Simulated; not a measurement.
TiSi₂ (Cmcm, No. 63, 6 atoms in the cell; start mp-1077503; the metastable C49 phase, ZrSi₂ type; the stable phase is C54, Fddd): equilibrium volume per atom by level of theory

No measured value is used here.

```tsv
level (code)	value (Å³/atom)
LDA	13.60
PBE	?
PBEsol	13.91
PBE-D3(BJ)	13.68
PBE-D4	13.87
```

**Question.** What belongs in the gaps?

**Answer.** 
- PBE, value (Å³/atom): 14.35

LDA, PBE, PBEsol, PBE-D3(BJ), PBE-D4: the relaxation could not lower the start's symmetry, so the cell can be a saddle point above a distorted one. The program's density-functional and Hartree–Fock values are scalar-relativistic unless marked +SOC, with PAW data made under PBE.

A start named mp-… is a Materials Project structure.
